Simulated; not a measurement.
# Defect calculation: Si on the N site in bulk hexagonal BN (AA')

Method: PBE-D3(BJ), PAW (plane waves to 420 eV). A 4×4×2 supercell of 128 sites was used; the energies come from a 2×2×2 Γ-centred sampling of its zone. Site at the start: the N site. Finite-size correction: monopole term and site-potential alignment. Dielectric constants: PBE linear response of the host. Host gap at this level: 4.23 eV. A cell of this size leaves errors of a few tenths of an eV. The semilocal functional narrows the gap, so deep levels can fall outside it. Spin–orbit coupling is left out. Each state is the lowest found from its start.

Charges from +1 to −1 were run; one beyond them could lie lower near a band edge.

The +1 charge state, run from moments of 0 and 2 μB, could not be aligned with the host and is left out, so the set of levels is incomplete.

```json
[
 {"charge": "0", "moment (μB)": "1.0", "point group": "–", "largest move off a lattice site (Å)": "1.19", "image correction with alignment (eV)": "0.00"},
 {"charge": "−1", "moment (μB)": "not spin-polarised", "point group": "C3v", "largest move off a lattice site (Å)": "1.21", "image correction with alignment (eV)": "0.15"}
]
```

Point groups are those of the whole cell at tolerances of 0.03 and 0.1 Å ("near" where only the looser one holds); none is given for unsettled states.

Transition levels above the valence-band maximum: ε(0/−1) = 2.04 eV. With a charge missing or unsettled, these needn't be thermodynamic levels.

Flagged in the runs: a doubtful potential alignment.

All states together cost around 6 core-hours (rough).
